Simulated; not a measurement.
**Response to strain in PbF2**

Start from PbF2 (space group Pnma, No. 62; a = 6.4071 Å, b = 3.8641 Å, c = 7.6639 Å). Axes: x, y, z lie along a, b, c of the conventional cell.

Strains are applied to the cell and any free atomic positions relax; under biaxial strain the out-of-plane vector relaxes too.

The values are results of Kohn–Sham DFT with the PBEsol functional, run with PAW and 420 eV plane waves, scalar-relativistic without spin-orbit coupling, not measurements.

Notes on the quantities. pressure: mean of the normal stresses, compression positive.

```json
[
 {"change": "base", "band gap": "4.22 eV", "volume per atom": "15.81 Å³", "width of the top valence band": "0.62 eV", "pressure": "0.00 GPa"},
 {"change": "biaxial strain −1.71 %, plane normal [001], relaxed out of plane", "band gap": "4.18 eV", "volume per atom": "[?]", "width of the top valence band": "0.65 eV", "pressure": "1.09 GPa"},
 {"change": "biaxial strain +1.67 %, plane normal [001], relaxed out of plane", "band gap": "[?]", "volume per atom": "16.12 Å³", "width of the top valence band": "0.60 eV", "pressure": "[?]"},
 {"change": "isotropic strain −4.61 %", "band gap": "3.74 eV", "volume per atom": "13.72 Å³", "width of the top valence band": "0.69 eV", "pressure": "12.03 GPa"}
]
```

Task: What belongs in the blanks?

Result: 
- biaxial strain −1.71 %, plane normal [001], relaxed out of plane, volume per atom: 15.49 Å³
- biaxial strain +1.67 %, plane normal [001], relaxed out of plane, band gap: 4.25 eV
- biaxial strain +1.67 %, plane normal [001], relaxed out of plane, pressure: -0.90 GPa

Spin-orbit coupling, missing from the scalar runs, can matter with Pb. Stability against distortions was not tested.
